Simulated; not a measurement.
CsPbBr3: pressure series

The parent structure is CsPbBr3 in the cubic perovskite structure (space group Pm-3m, No. 221; a = 5.872 Å).

Cell and atoms are relaxed at each pressure.

Level of theory: plane-wave PAW DFT at the PBEsol level (unnamed code 420 eV), no spin-orbit coupling.

Computed cases, in order: pressure −2 GPa; pressure −1 GPa; 0 GPa (base); pressure 3 GPa; pressure 7 GPa; pressure 15 GPa; pressure 30 GPa; pressure 50 GPa; pressure 75 GPa.

Between which two neighbouring cases does the band gap open or close?

Between pressure 7 GPa (0.35 eV) and pressure 15 GPa (zero). The whole series: pressure −2 GPa: 1.86 eV; pressure −1 GPa: 1.63 eV; 0 GPa (base): 1.43 eV; pressure 3 GPa: 0.91 eV; pressure 7 GPa: 0.35 eV; pressure 15 GPa: zero; pressure 30 GPa: zero; pressure 50 GPa: zero; pressure 75 GPa: zero.

The mesh was chosen for an insulator and is coarse for the gapless case. Spin-orbit coupling, missing from these runs, strongly lowers the gap of lead halide perovskites; with it, PBEsol would first close the gap at a lower pressure. Load acts through the strain it causes; cell and atoms are relaxed under it. Whether these cells are dynamically stable was not tested. No other phases were tried under pressure. The final runs are not spin-polarised. Many cubic perovskites are stable only at high temperature; tilts and polar distortions were not tested. This is not the structure that CsPbBr3 has at room temperature and ambient pressure. A zero or small gap of CsPbBr3 at 7 GPa and above can be the functional's error rather than a property of the material.
